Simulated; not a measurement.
Starting structure for the (0001) surface of wurtzite CdS, Cd-terminated, NH2 on every top atom (bottom of the slab: 2 H on 4 bottom sites).

```yaml
crystal:
  lattice:
    - [8.39264, 0.00000, 0.00000]
    - [-4.19632, 7.26824, 0.00000]
    - [0.00000, 0.00000, 31.50000]
  atoms:
    - { symbol: S, position: [0.33333, 0.16667, 0.30322] }
    - { symbol: S, position: [0.83333, 0.16667, 0.30322] }
    - { symbol: S, position: [0.33333, 0.66667, 0.30322] }
    - { symbol: S, position: [0.83333, 0.66667, 0.30322] }
    - { symbol: Cd, position: [0.16667, 0.33333, 0.33000] }
    - { symbol: Cd, position: [0.66667, 0.33333, 0.33000] }
    - { symbol: Cd, position: [0.16667, 0.83333, 0.33000] }
    - { symbol: Cd, position: [0.66667, 0.83333, 0.33000] }
    - { symbol: S, position: [0.16667, 0.33333, 0.41162] }
    - { symbol: S, position: [0.66667, 0.33333, 0.41162] }
    - { symbol: S, position: [0.16667, 0.83333, 0.41162] }
    - { symbol: S, position: [0.66667, 0.83333, 0.41162] }
    - { symbol: Cd, position: [0.33333, 0.16667, 0.43840] }
    - { symbol: Cd, position: [0.83333, 0.16667, 0.43840] }
    - { symbol: Cd, position: [0.33333, 0.66667, 0.43840] }
    - { symbol: Cd, position: [0.83333, 0.66667, 0.43840] }
    - { symbol: S, position: [0.33333, 0.16667, 0.52001] }
    - { symbol: S, position: [0.83333, 0.16667, 0.52001] }
    - { symbol: S, position: [0.33333, 0.66667, 0.52001] }
    - { symbol: S, position: [0.83333, 0.66667, 0.52001] }
    - { symbol: Cd, position: [0.16667, 0.33333, 0.54679] }
    - { symbol: Cd, position: [0.66667, 0.33333, 0.54679] }
    - { symbol: Cd, position: [0.16667, 0.83333, 0.54679] }
    - { symbol: Cd, position: [0.66667, 0.83333, 0.54679] }
    - { symbol: S, position: [0.16667, 0.33333, 0.62841] }
    - { symbol: S, position: [0.66667, 0.33333, 0.62841] }
    - { symbol: S, position: [0.16667, 0.83333, 0.62841] }
    - { symbol: S, position: [0.66667, 0.83333, 0.62841] }
    - { symbol: Cd, position: [0.33333, 0.16667, 0.65519] }
    - { symbol: Cd, position: [0.83333, 0.16667, 0.65519] }
    - { symbol: Cd, position: [0.33333, 0.66667, 0.65519] }
    - { symbol: Cd, position: [0.83333, 0.66667, 0.65519] }
    - { symbol: H, position: [0.33333, 0.16667, 0.25814] }
    - { symbol: H, position: [0.83333, 0.66667, 0.25814] }
    - { symbol: N, position: [0.33333, 0.16667, 0.72344] }
    - { symbol: H, position: [0.43104, 0.16667, 0.74186] }
    - { symbol: H, position: [0.23563, 0.16667, 0.74186] }
    - { symbol: N, position: [0.83333, 0.16667, 0.72344] }
    - { symbol: H, position: [0.93104, 0.16667, 0.74186] }
    - { symbol: H, position: [0.73563, 0.16667, 0.74186] }
    - { symbol: N, position: [0.33333, 0.66667, 0.72344] }
    - { symbol: H, position: [0.43104, 0.66667, 0.74186] }
    - { symbol: H, position: [0.23563, 0.66667, 0.74186] }
    - { symbol: N, position: [0.83333, 0.66667, 0.72344] }
    - { symbol: H, position: [0.93104, 0.66667, 0.74186] }
    - { symbol: H, position: [0.73563, 0.66667, 0.74186] }
```

These are PBE (plane waves to 420 eV, PAW) values and carry that method's errors.

Set-up: 46 atoms, 15.2 Å thick at the start with caps and adatoms; mesh 3x3x1; 0.025 eV smearing; dipole correction on; 8 atoms held, the rest relaxed; no symmetry held; no spin (no spin-polarised run to compare, though such a face may carry moments), no spin-orbit, no U. Held atoms (counted from 1): 9, 10, 11, 12, 13, 14, 15, 16.

Task: Which atoms move most when this structure relaxes, how far, and what energy is gained?

Result: the energy falls by 1.01 eV; like top atoms buckled by 0.4 Å. It is one candidate, not shown to be the stable structure of the face. Moves over a fifth of the largest (Å, atoms counted from 1):

```
atom     Δx     Δy     Δz
----  -----  -----  -----
H39   -0.23   1.37  -0.23
H42   -0.23   1.37  -0.23
H37    0.57  -1.15  -0.08
H46    0.57  -1.15  -0.08
N38   -0.20   0.87  -0.06
N41   -0.20   0.87  -0.06
N35    0.46  -0.70  -0.08
N44    0.46  -0.70  -0.08
H40    0.12   0.41   0.13
H43    0.12   0.41   0.13
H33    0.05  -0.03   0.31
H34    0.05  -0.03   0.31
```

Path of the relaxation:

```json
[
 {"step": "1", "E − E_final (eV)": "1.008"},
 {"step": "5", "E − E_final (eV)": "0.207"},
 {"step": "11", "E − E_final (eV)": "0.137"},
 {"step": "15", "E − E_final (eV)": "0.129"},
 {"step": "20", "E − E_final (eV)": "0.127"},
 {"step": "25", "E − E_final (eV)": "0.105"},
 {"step": "31", "E − E_final (eV)": "0.022"},
 {"step": "36", "E − E_final (eV)": "0.000"}
]
```
